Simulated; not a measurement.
## How the formation enthalpy of HfSi2 (model structure, from the fluorite type, Fm-3m, No. 225) moves with the method

No measured value is used here.

```csv
level (code),value (eV/atom)
PBE,0.247
PBEsol,0.207
PBE-D3(BJ),___
```

Complete the blanks.


- PBE-D3(BJ), value (eV/atom): 0.235

Density-functional levels without +SOC have no spin–orbit coupling, which shifts binding energies of heavy elements. Each level is taken at its own relaxed cell. The program's density-functional and Hartree–Fock values are scalar-relativistic unless marked +SOC, with PAW data made under PBE.

A model structure was made by putting elements into a prototype or built by hand; it is no filed structure, need not be a known phase, and can be a saddle point held by its symmetry.
